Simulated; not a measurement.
The parent structure is PbSe in the rock salt structure (space group Fm-3m, No. 225).

Space group Fm-3m (No. 225); a = 6.1777 Å, b = 6.1777 Å, c = 6.1777 Å, α = 90.00°, β = 90.00°, γ = 90.00°

| atom | site | symmetry | x | y | z |
|---|---|---|---|---|---|
| Se | 4a | m-3m | 0.0000 | 0.0000 | 0.0000 |
| Pb | 4b | m-3m | 0.5000 | 0.5000 | 0.5000 |
(The calculation used a cell of 2 atoms; values per cell refer to that cell.)

All numbers come from r2SCAN, scalar-relativistic without spin-orbit coupling, earlier PAW set.

For the base:

```
Item                Value
---------------  --------
Volume per atom  29.47 Å³
```

It is then changed as follows: every Pb is replaced by Sn, then cell and atoms are relaxed within the rock salt symmetry.

### Question
What does the calculation give for the volume per atom after the change?

### Answer
The volume per atom decreases by 2.21 Å³ to 27.26 Å³.

This is SnSe held in the rock salt structure; its stable form under ambient conditions is orthorhombic (Pnma). Stability against distortions was not tested.
